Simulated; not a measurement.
Output of an unnamed-code run (abridged):

```
WARN basis.ecutwfc = 420 eV, the default
WARN dft: RAYON_NUM_THREADS=1 ignored (pool sized by the plan → 1); use --threads N
Pseudopotentials: kind: paw
Pseudopotential: Mn, paw, valence charge 15
Pseudopotential: Cr, paw, valence charge 14
Pseudopotential: B, paw, valence charge 3
Crystal: 4 atoms, lattice volume = 33.711 Å³
Basis set: ecut = 420 eV, 633 PW (Γ), exchange–correlation on 40×60×60 points (8 copies of the dense FFT grid, shifted against one another)
Bands: 26, of which v1, the nominal top of the filled ones, is band 18 counted from 1 (17 counted from 0)
Symmetry: 4 space group operations
Space group: Amm2 (ITA 38), of the structure as read, at distance tolerance 3.2e-5 Å
Magnetic group: BNS 38.187 (UNI 285), of the structure as read, at distance tolerance 3.2e-5 Å
k-points: 64 of 343 (time reversal used)
PAW frozen core: Mn, regenerated for the run's functional, and the local potential with it
PAW frozen core: Cr, regenerated for the run's functional, and the local potential with it
PAW frozen core: B, regenerated for the run's functional, and the local potential with it
Initial density: superposition of atomic densities (chi_scale 0.1, normalization cell)
Starting moments: Σ|m| = 7 μB on 2 of 4 sites
Initial wavefunctions: pseudopotential atomic-orbital guess
Eigensolver: davidson
Functional: x = pbesol(κ = 0.804, μ = 0.12345679012345678), c = pbesol(β = 0.046)
SCF iter   1: F=—  HF=-7532.736718 eV  |F-HF|=—  |Δ(HF+E_count)|=         —  Δρ=2.90e-1 (↑2.90e-1 ↓1.07e-1)  dr2=2.34e1  dr2_m=1.02e1  M=1.901 μB ∫|m|=2.084 μB  β_m=0.30  ethr=3.10e-3  ⟨swp⟩=5.0  Hψ=12114  notcnv=0
Mixer restart at iter 1: flushing history
all-band conjugate gradients solve this SCF's bands
preconditioner: auto → Kerker (q_TF=auto, 2.745 Å⁻¹)
spin=Collinear: Kerker preconditioning applied to the charge; magnetization (m = ρ↑ − ρ↓) channel mixes plain (no charge-response kernel on spin).
SCF iter   2: F=—  HF=-7526.731051 eV  |F-HF|=—  |Δ(HF+E_count)|=    6.01e0  Δρ=1.60e-1 (↑1.60e-1 ↓8.45e-2)  dr2=6.65e0  dr2_m=4.02e0  M=2.134 μB ∫|m|=2.342 μB  β_m=0.48  ethr=3.10e-3  ⟨swp⟩=3.0  Hψ=7942  notcnv=0  defer=266
SCF iter   3: F=—  HF=-7525.005276 eV  |F-HF|=—  |Δ(HF+E_count)|=    1.73e0  Δρ=4.32e-2 (↑3.58e-2 ↓4.32e-2)  dr2=1.87e-1  dr2_m=4.12e-1  M=2.145 μB ∫|m|=2.356 μB  β_m=0.57  ethr=3.10e-3  ⟨swp⟩=2.9  Hψ=7190  notcnv=0  defer=276
SCF iter   4: F=—  HF=-7525.310335 eV  |F-HF|=—  |Δ(HF+E_count)|=   3.05e-1  Δρ=2.03e-2 (↑7.60e-3 ↓2.03e-2)  dr2=2.02e-1  dr2_m=3.51e-2  M=2.069 μB ∫|m|=2.278 μB  β_m=0.63  ethr=5.34e-4  ⟨swp⟩=2.2  Hψ=6963  notcnv=0  defer=273
SCF iter   5: F=—  HF=-7525.386947 eV  |F-HF|=—  |Δ(HF+E_count)|=   7.66e-2  Δρ=9.83e-3 (↑9.83e-3 ↓7.09e-3)  dr2=5.63e-2  dr2_m=9.44e-3  M=1.990 μB ∫|m|=2.187 μB  β_m=0.77  ethr=5.34e-4  ⟨swp⟩=2.5  Hψ=5534  notcnv=0  defer=273
SCF iter   6: F=—  HF=-7525.390502 eV  |F-HF|=—  |Δ(HF+E_count)|=   3.55e-3  Δρ=5.43e-3 (↑5.43e-3 ↓2.46e-3)  dr2=1.81e-2  dr2_m=8.56e-4  M=1.970 μB ∫|m|=2.161 μB  β_m=0.89  ethr=1.61e-4  ⟨swp⟩=2.1  Hψ=5491  notcnv=0  defer=272
SCF iter   7: F=—  HF=-7525.392945 eV  |F-HF|=—  |Δ(HF+E_count)|=   2.44e-3  Δρ=1.19e-3 (↑1.19e-3 ↓8.05e-4)  dr2=1.12e-3  dr2_m=1.00e-4  M=1.981 μB ∫|m|=2.173 μB  β_m=0.91  ethr=5.18e-5  ⟨swp⟩=2.2  Hψ=5022  notcnv=0  defer=270
SCF iter   8: F=—  HF=-7525.392853 eV  |F-HF|=—  |Δ(HF+E_count)|=   9.25e-5  Δρ=3.47e-4 (↑3.07e-4 ↓3.47e-4)  dr2=9.73e-5  dr2_m=3.07e-6  M=1.980 μB ∫|m|=2.172 μB  β_m=0.95  ethr=3.19e-6  ⟨swp⟩=2.5  Hψ=5036  notcnv=0  defer=270
SCF iter   9: F=—  HF=-7525.392885 eV  |F-HF|=—  |Δ(HF+E_count)|=   3.25e-5  Δρ=2.14e-4 (↑2.14e-4 ↓1.25e-4)  dr2=3.22e-5  dr2_m=2.73e-6  M=1.978 μB ∫|m|=2.169 μB  β_m=0.98  ethr=2.78e-7  ⟨swp⟩=2.4  Hψ=4779  notcnv=0  defer=270
SCF iter  10: F=—  HF=-7525.392887 eV  |F-HF|=—  |Δ(HF+E_count)|=   1.62e-6  Δρ=5.99e-5 (↑4.01e-5 ↓5.99e-5)  dr2=2.72e-6  dr2_m=1.69e-7  M=1.978 μB ∫|m|=2.169 μB  β_m=0.92  ethr=9.20e-8  ⟨swp⟩=2.5  Hψ=4917  notcnv=0  defer=270
SCF iter  11: F=—  HF=-7525.392887 eV  |F-HF|=—  |Δ(HF+E_count)|=   1.36e-7  Δρ=2.68e-5 (↑2.68e-5 ↓7.57e-6)  dr2=2.05e-7  dr2_m=7.25e-8  M=1.977 μB ∫|m|=2.168 μB  β_m=0.93  ethr=7.78e-9  ⟨swp⟩=2.3  Hψ=4642  notcnv=0  defer=270
SCF iter  12: F=—  HF=-7525.392887 eV  |F-HF|=—  |Δ(HF+E_count)|=   7.80e-9  Δρ=6.31e-6 (↑6.31e-6 ↓3.55e-6)  dr2=3.01e-8  dr2_m=1.29e-9  M=1.977 μB ∫|m|=2.168 μB  β_m=0.97  ethr=5.84e-10  ⟨swp⟩=2.0  Hψ=4097  notcnv=0  defer=270
SCF iter  13: F=-7525.392887 eV  HF=-7525.392887 eV  |F-HF|=5.16e-9  |Δ(HF+E_count)|=   1.10e-9  Δρ=1.86e-6 (↑1.86e-6 ↓1.65e-6)  dr2=5.38e-9  dr2_m=4.21e-11  M=1.977 μB ∫|m|=2.168 μB  ethr=8.60e-11  ⟨swp⟩=7.8  Hψ=13128  notcnv=0
SCF 1 converged in 13 iterations: F = -7525.392887 eV  dr2 = 5.38e-9
SCF converged after 13 iterations
Magnetization: 1.9772 μB (18.4886 up, 16.5114 down)
Absolute magnetization: 2.1687 μB (∫|ρ↑−ρ↓|, with the PAW one-centre terms)
Spin contamination: 0.0832 ħ² per cell (⟨S²⟩ above its minimum at these occupations)
Per-site moments (μB) at R_I (Å): [(1.634616643941485, 0.8961174593691131), (0.26934809250399533, 0.8932628721708201), (-0.032644078883746104, 0.7410945278638674), (-0.020124141846294834, 0.7410945278638674)]
Free energy (F): -7525.392887 eV
Harris-Foulkes:  -7525.392887 eV  (|F-HF|=5.16e-9)
Internal energy: -7525.379791 eV  (E = F + TS)
E sigma→0 (E₀):  -7525.386339 eV
Entropy (-TS):   -0.013096 eV (-3.274 meV/atom)
Fermi energy:    17.574577 eV
--- Per-component energies (eV) ---
  E_band       = -310.920989
  E_kinetic    = 725.625760
  E_local      = -3306.911768  (includes V_loc(G=0)·N_el)
  E_nonlocal   = 515.058812
  E_hartree    = 1372.051034
  E_xc         = -292.861299
  E_vxc        = -368.783508  (∫ρ·V_xc dr)
  E_paw        = -2636.232442  (= ΣΔE_a)
  E_vpaw       = -620.014049  (= ΣTr[D̂ρ^β])
  E_aug_tail   = 0.001000  (compensation charges beyond the density's cutoff)
  E_ewald      = -3902.469961
  E_core_change = 0.359072  (= ΣΔE_core)
  E_smearing   = -0.013096  (= −TS)
  E_closure    = 0.000000  (closes the sum)
  Σ components = -7525.392887   (vs F -7525.392887, Δ=0.00e0)
--- Forces (eV/Å), atoms counted from 1 ---
  atom   1  Mn     0.00000000     0.00000000    -0.36547753
  atom   2  Cr     0.00000000     0.00000000    -0.09172166
  atom   3  B      0.00000000     0.00000000     0.25944470
  atom   4  B      0.00000000     0.00000000     0.19777125
  max |Σ_I F_I| component: 1.68e-5 eV/Å
--- Stress (GPa, compression-positive) ---
       -8.579071       0.000000       0.000000
        0.000000     -10.870384       0.000000
        0.000000       0.000000     -11.803392
  P = ⅓ Tr σ = -10.4176 GPa (-104.176 kbar)
  The stress holds the Pulay correction. Without it, at fixed plane waves, as pw.x and ABINIT print it: P = -10.6662 GPa
--- Band table (eV; the first three rows and the last of 128) ---
  k-point 0 ↑: bands = ["-62.3220", "-54.1785", "-31.2490", "-31.1703", "-31.1563", "-25.6370", "-25.6337", "-25.6000", "4.3626", "10.4913", "13.5401", "13.7138", "14.0154", "14.3479", "15.3795", "16.2838", "16.5308", "16.9823", "17.4024", [...]
  k-point 1 ↑: bands = ["-62.3209", "-54.1766", "-31.2474", "-31.1843", "-31.1548", "-25.6580", "-25.6348", "-25.5979", "4.6929", "10.6551", "12.4274", "13.7275", "14.3098", "14.7366", "15.7996", "15.8014", "16.2431", "16.4523", "17.2048", [...]
  k-point 2 ↑: bands = ["-62.3185", "-54.1722", "-31.2440", "-31.2156", "-31.1514", "-25.7109", "-25.6311", "-25.5930", "5.5666", "10.6292", "11.8518", "13.6445", "13.7974", "14.6994", "15.4146", "15.9733", "16.2365", "16.6464", "16.9302", [...]
  k-point 63 ↓: bands = ["-60.4015", "-53.8452", "-29.3936", "-29.3506", "-29.3108", "-25.3918", "-25.3827", "-25.2790", "7.7397", "9.2533", "11.7936", "13.0634", "14.5823", "14.9157", "16.3027", "16.5046", "16.5256", "17.4435", "18.5892", [...]
```

The structure:

```
CELL_PARAMETERS angstrom
      2.93119     0.00000     0.00000
      0.00000     1.48429     3.87414
      0.00000    -1.48429     3.87414
ATOMIC_POSITIONS crystal
  Mn 0.00000 0.14456 0.14456
  Cr 0.50000 0.85707 0.85707
  B  0.50000 0.56624 0.56624
  B  0.00000 0.43213 0.43213
```
Moments meant for the start (each program seeds them in its own way; μB, in the order of the atoms Mn Cr B B): 4.0 3.0 0.0 0.0.

**Question.** Reconstruct the input of this run.

**Answer.** Other spellings and defaults could give the same log, and not every line can be read from it. The input that was run (DFT, PBEsol, plane waves, PAW files made with PBE):

Unnamed-code input:
```yaml
# MnCrB2
crystal:
  lattice:
    - [2.931190, 0.000000, 0.000000]
    - [0.000000, 1.484290, 3.874145]
    - [0.000000, -1.484290, 3.874145]
  atoms:
    - { symbol: Mn, position: [0.000000, 0.144560, 0.144560], spin: 4.0 }
    - { symbol: Cr, position: [0.500000, 0.857070, 0.857070], spin: 3.0 }
    - { symbol: B, position: [0.500000, 0.566240, 0.566240] }
    - { symbol: B, position: [0.000000, 0.432130, 0.432130] }
kpoints:
  mp_grid: { grid: [7, 7, 7] }
hamiltonian:
  xc: pbesol
  pseudopotentials: { paw: { folder: ./paw }, kind: paw }
magnetization:
  spin_polarized: true
scf:
  occupations: { method: gaussian, width: 0.1 }
output:
  forces: true
  eigenvalues: true
  stress: true
```

The starting cell comes from a database of computed structures (which also holds hypothetical and non-ambient phases and stackings), without a prior relaxation at this level. The moments of Mn and Cr were started parallel and stayed so. An antiparallel order is also possible in this cell, and this run doesn't tell which is lower in energy. With a pressure of about -10 GPa the cell is away from its equilibrium volume at this level. The unnamed code's pressure includes its estimate of the finite-basis (Pulay) stress.

The unnamed code is a quantum-chemistry and plane-wave program.
